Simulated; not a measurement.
## PBE against r2SCAN: KF, pressure 15 GPa

Consider KF in the rock salt structure (space group Fm-3m, No. 225; a = 5.4208 Å).

(Cell as relaxed with PBE.)

Levels (PAW): PBE (420 eV, without spin-orbit coupling); r2SCAN (500 eV, spin-orbit coupling left out).

Each level relaxes its own structure.

```
base                      PBE    r2SCAN
-------------------  --------  --------
volume per atom      19.91 Å³  18.80 Å³
lattice parameter a   5.421 Å   5.318 Å
band gap              5.96 eV   6.91 eV
```

The change: cell and atoms relaxed at a pressure of 15 GPa.

```
quantity                         PBE           r2SCAN
-------------------  ---------------  ---------------
smallest direct gap          7.55 eV          8.41 eV
band gap                     7.51 eV          8.34 eV
lattice parameter a          4.956 Å          4.915 Å
gap character        indirect, X → Γ  indirect, X → Γ
```

PBE's smallest direct gap lies 0.86 eV below r2SCAN's; PBE's band gap lies 0.83 eV below r2SCAN's; PBE's lattice parameter a lies 0.041 Å above r2SCAN's (0.8 %); the two agree on the gap character. Neither level is exact; r2SCAN is the comparison here, not a measurement.

Load acts through the strain it causes; cell and atoms are relaxed under it. Stability against distortions was not tested. The rock salt structure is kept at 15 GPa, where real KF has already gone over to the CsCl structure, so the compressed cell is hypothetical. Competing high-pressure phases were not computed.
